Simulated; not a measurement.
A 72-atom cell of Cu on the Sn site in orthorhombic SnSe, charge −1, off equilibrium (a step of a relaxation). All values below come from PBE-D3(BJ), PAW (plane waves to 420 eV). 2×2×2 shifted k-points, no spin polarisation. The relaxation began from host sites, with small random moves.

```
72
Lattice="11.504 0.000 0.000 0.000 12.513 0.000 0.000 0.000 13.143" Properties=species:S:1:pos:R:3 pbc="T T T"
Cu     1.378     0.988     0.413
Sn     4.392     3.135     2.608
Sn     7.104     1.049     1.763
Sn    10.147     3.120     3.963
Se     1.687     3.103     2.270
Se     4.151     1.042     0.155
Se     7.396     3.137     4.271
Se     9.889     1.090     2.054
Sn     1.356     1.046     4.811
Sn     4.389     3.124     6.996
Sn     7.111     1.051     6.153
Sn    10.153     3.131     8.348
Se     1.645     3.121     6.679
Se     4.109     1.035     4.496
Se     7.396     3.121     8.646
Se     9.862     1.051     6.464
Sn     1.352     1.048     9.177
Sn     4.404     3.133    11.375
Sn     7.110     1.040    10.539
Sn    10.194     3.095    12.743
Se     1.647     3.069    11.059
Se     4.106     1.046     8.866
Se     7.394     3.125    13.040
Se     9.867     1.046    10.834
Sn     1.363     5.209     0.423
Sn     4.401     7.293     2.617
Sn     7.109     5.205     1.769
Sn    10.155     7.305     3.962
Se     1.638     7.307     2.298
Se     4.119     5.210     0.110
Se     7.393     7.305     4.263
Se     9.860     5.205     2.081
Sn     1.348     5.216     4.798
Sn     4.403     7.296     6.998
Sn     7.116     5.214     6.149
Sn    10.146     7.302     8.349
Se     1.643     7.294     6.690
Se     4.110     5.207     4.498
Se     7.393     7.301     8.660
Se     9.870     5.211     6.457
Sn     1.363     5.218     9.186
Sn     4.393     7.292    11.370
Sn     7.116     5.211    10.533
Sn    10.153     7.303    12.728
Se     1.637     7.297    11.056
Se     4.109     5.220     8.879
Se     7.394     7.291    13.036
Se     9.866     5.208    10.836
Sn     1.357     9.377     0.425
Sn     4.404    11.475     2.610
Sn     7.115     9.382     1.765
Sn    10.148    11.479     3.962
Se     1.700    11.479     2.289
Se     4.115     9.387     0.104
Se     7.388    11.468     4.263
Se     9.871     9.385     2.080
Sn     1.362     9.388     4.797
Sn     4.402    11.470     7.000
Sn     7.104     9.381     6.158
Sn    10.151    11.467     8.333
Se     1.641    11.478     6.679
Se     4.117     9.389     4.495
Se     7.394    11.476     8.658
Se     9.854     9.387     6.463
Sn     1.361     9.379     9.179
Sn     4.389    11.475    11.372
Sn     7.106     9.393    10.534
Sn    10.139    11.524    12.747
Se     1.677    11.503    11.028
Se     4.117     9.390     8.875
Se     7.397    11.478    13.034
Se     9.861     9.390    10.834
```

**Question.** Which atoms (counted from 1) feel the largest forces, and how much energy is released by the end of this relaxation?

**Answer.** 
```json
[
 {"atom": "Cu1", "Fx": "0.79", "Fy": "-0.02", "Fz": "0.66", "size (eV/Å)": "1.03"},
 {"atom": "Se6", "Fx": "-0.58", "Fy": "0.00", "Fz": "-0.43", "size (eV/Å)": "0.72"},
 {"atom": "Se53", "Fx": "-0.37", "Fy": "0.25", "Fz": "-0.48", "size (eV/Å)": "0.65"},
 {"atom": "Se5", "Fx": "-0.30", "Fy": "-0.21", "Fz": "-0.41", "size (eV/Å)": "0.54"},
 {"atom": "Sn18", "Fx": "-0.01", "Fy": "-0.32", "Fz": "0.26", "size (eV/Å)": "0.41"},
 {"atom": "Sn66", "Fx": "0.13", "Fy": "0.27", "Fz": "0.25", "size (eV/Å)": "0.39"}
]
```
Relaxation lowers the energy by 0.94 eV.
